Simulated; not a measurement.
Results of LDA+SOC (PAW) for TeO2 (P2₁2₁2₁, No. 19).

Settings: plane-wave cutoff 520 eV, 8×8×4 k mesh (along the axes of the cell as run), Fermi–Dirac smearing 0.01 eV, PAW data made under PBE.

Cell (measured lattice):

```xyz
12
Lattice="4.3510 0.0000 0.0000 0.0000 4.8980 0.0000 0.0000 0.0000 8.5760" Properties=species:S:1:pos:R:3 pbc="T T T"
Te     0.5909     4.7491     0.8713
Te     2.7664     2.5979     7.7047
Te     3.7601     2.3001     3.4167
Te     1.5846     0.1489     5.1593
O      0.7527     3.7176     2.4099
O      2.9282     3.6294     6.1661
O      3.5983     1.2686     1.8781
O      1.4228     1.1804     6.6979
O      3.1632     4.1878     0.3087
O      0.9877     3.1592     8.2673
O      1.1878     1.7388     3.9793
O      3.3633     0.7102     4.5967
```

Question: Give the computed band gap, smallest direct gap on the k points sampled and direct gap at Γ.

Answer: 
band gap: 2.76 eV (indirect)
smallest direct gap on the k points sampled: 2.90 eV
direct gap at Γ: 3.75 eV

Note: cell and atoms aren't relaxed at this level (largest force component 0.49 eV/Å, pressure -1.6 GPa).
